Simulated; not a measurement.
Functionals compared on the (211) surface of bcc W in its 1x1 cell, outermost plane spacing 1.30 Å in the ideal cut, in the program (plane waves, PAW). The structure was relaxed with PBE; the other rows are single points on it, each with its references at the same level. Cutoff 420 eV (500 eV for r2SCAN).

Set-up: 9 atoms, 10.4 Å thick at the start (thin: gaps and levels are the slab's own); mesh 14x8x1; 0.1 eV smearing; dipole correction on; all atoms relaxed; start symmetry kept, larger cells not searched; no spin, no spin-orbit, no U. These notes are the PBE run's.

```tsv
functional	surface energy (J/m²)	work function of the top face (eV)	rough cost of the single point
PBE	3.45	4.31	–
LDA	3.84	4.60	roughly 60 core-seconds
PBEsol	3.78	4.40	around 70 core-seconds (rough)
RPBE	3.28	4.17	roughly 70 core-seconds
r2SCAN	3.74	4.32	very roughly 2.4 core-minutes
```

The program is a quantum-chemistry and plane-wave code.
